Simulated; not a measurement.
An input (PBE-D3(BJ) (PAW; 420 eV plane waves; spin-orbit coupling left out), earlier PAW set):

Input:
```yaml
crystal:
  lattice:
    - [1.2527423054, 0.7232711072, 3.2934041679]
    - [-1.2527423054, 0.7232711072, 3.2934041679]
    - [0, -1.4465422145, 3.2934041679]
  atoms:
    - { symbol: B, position: [0.6665189999, 0.6665189999, 0.6665189999] }
    - { symbol: N, position: [0.3334810001, 0.3334810001, 0.3334810001] }
basis: { ecutwfc: 420, ecutrho_ratio: 4, xc_grid: 2, fft_grid_basis: typed }
kpoints: { mp_grid: { grid: [15, 15, 15] } }
hamiltonian:
  xc: pbe
  dispersion: d3bj
  pseudopotentials: { paw: { folder: ./paw }, kind: paw }
scf: { occupations: { method: fermi_dirac, width: 0.05 }, convergence: { dr2_threshold: 0.0000000002 } }
output: { forces: true, stress: true }
checkpoint: { write: state.ck, write_every: 1000 }
```

Which symmetry and how many k-points will the program report, and about how many plane waves at Γ?

Space group R3m (ITA 160) with 6 operations, k-points 344 of 3375, and 347 plane waves at Γ.

Whether these cells are dynamically stable was not tested. The cell was made from BN in the h-BN type structure (space group P6_3/mmc, No. 194; layered, stacked along the Cartesian z axis) by this change: the layers are restacked (one layer a cell, next layer shifted by a/√3 one way, start R3m; a/√3 is a third of the long diagonal of a hexagonal layer's cell, and shifts in brackets are in units of the in-plane vectors) and relaxed.
